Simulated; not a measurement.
I on the 1x1 (0001) surface of hexagonal WC (cut with top plane W), one in a 2x2 cell, energies for each (29.6 Å²). Energies are against ½ I2(g), without zero-point or thermal terms; each row is named by its start.

Host crystal: hexagonal WC, a metal or without a clear band gap (PBE).

Method: PBE (plane waves to 420 eV, PAW).

Set-up: 29 atoms, 8.4 Å thick at the start under the adsorbate (thin: gaps and levels are the slab's own); mesh 6x6x1; 0.1 eV smearing; dipole correction on; 12 atoms held, the rest relaxed; each run with such symmetry as its start has; no spin, no spin-orbit, no U, no dispersion correction.

A negative adsorption energy means that the adsorbate is more stable on the surface than in its reference. Heights count from the host atoms within 0.3 Å of the top one.

```
starting site            E_ads (eV)  height (Å)  nearest host atom (Å)  bonded to  Δ work function (eV)  lateral drift (Å)
-----------------------  ----------  ----------  ---------------------  ---------  --------------------  -----------------
top W                         -1.31        2.77                 W 2.73          W                  0.21                0.0
over C at depth 1.4 Å         -2.34        2.21                 W 2.81        3 W                 -1.38                0.0
hollow W-W-W                  -2.24        2.31                 W 2.87        3 W                 -0.75                0.0
bridge W-W (span 2.9 Å)       -1.98        2.41                 W 2.83        2 W                 -0.69                0.0
```
